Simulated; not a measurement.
# How far to go with the k-point mesh: a (100) slab of TiC (cut from a parent of space group no. 225; 8 atoms in the cell)

```
CELL_PARAMETERS angstrom
      3.05259     0.00000     0.00000
     -3.05259     3.05259     0.00000
      0.00000     0.00000    20.47550
ATOMIC_POSITIONS crystal
  C  0.00000 0.00000 0.34187
  C  0.00000 0.50000 0.44729
  C  0.00000 0.00000 0.55271
  C  0.00000 0.50000 0.65813
  Ti 0.00000 0.00000 0.44729
  Ti 0.00000 0.50000 0.34187
  Ti 0.00000 0.00000 0.65813
  Ti 0.00000 0.50000 0.55271
```

Method: PBE (plane waves, PAW).

Base settings: basis.ecutwfc = 420 eV; kpoints.mp_grid.grid = 12 12 1; hamiltonian.xc = pbe; hamiltonian.pseudopotentials = {kind: paw} (the program's default PAW files); scf.occupations.method = fermi_dirac; scf.occupations.width = 0.1 eV.

Only quantities that move along the ladder and can be compared are tabulated.

The count of work is k-points × plane waves × bands × iterations; it is no time. Core times come from one kind of shared machine, to one figure; runs under 30 s give none.

The starting cell has typed, rounded lattice constants, without a prior relaxation at this level. The slab is cut from that crystal, and its faces are unrelaxed. Its lattice was rescaled by up to half a per cent. Spin polarisation is off. In the base run, forces exceed 1 eV/Å.

Steps (kpoints.mp_grid.grid): 3 3 1; 4 4 1; 5 5 1; 6 6 1; 7 7 1; 8 8 1; 9 9 1; 11 11 1; 12 12 1; 13 13 1; 15 15 1; 18 18 1; 21 21 1; 24 24 1; 28 28 1; 33 33 1; 39 39 1.

Problem. What is the coarsest kpoints.mp_grid.grid that holds the free energy within 1 meV/atom of the last step, with all finer ones?

Solution. 6 6 1, at 0.048 of the last step's count of work; the step before is off by 2.3 meV/atom.

Problem. What is the coarsest kpoints.mp_grid.grid that holds the forces within 0.005 eV/Å of the last step, with all finer ones?

Solution. 12 12 1, at 0.13 of the last step's count of work; the step before is off by 0.006 eV/Å.

```csv
kpoints.mp_grid.grid,free energy less the last step's (meV/atom),largest difference of a force vector from the last step's (eV/Å),count of work / last,core time / last (rough)
3 3 1,26.11,0.326,0.014,–
4 4 1,5.80,0.101,0.029,–
5 5 1,-2.35,0.041,0.029,–
6 6 1,-0.10,0.047,0.048,–
7 7 1,0.71,0.017,0.048,–
8 8 1,0.26,0.017,0.082,–
9 9 1,0.04,0.014,0.071,–
11 11 1,-0.07,0.006,0.10,–
12 12 1,-0.01,0.002,0.13,–
13 13 1,0.15,0.003,0.13,–
15 15 1,0.09,0.002,0.17,–
18 18 1,-0.04,0.000,0.26,–
21 21 1,0.00,0.000,0.31,–
24 24 1,0.01,0.000,0.43,0.5
28 28 1,0.00,0.000,0.57,0.6
33 33 1,0.00,0.000,0.73,0.7
39 39 1,0.00,0.000,1.0,1
```

Keys are those of the program.
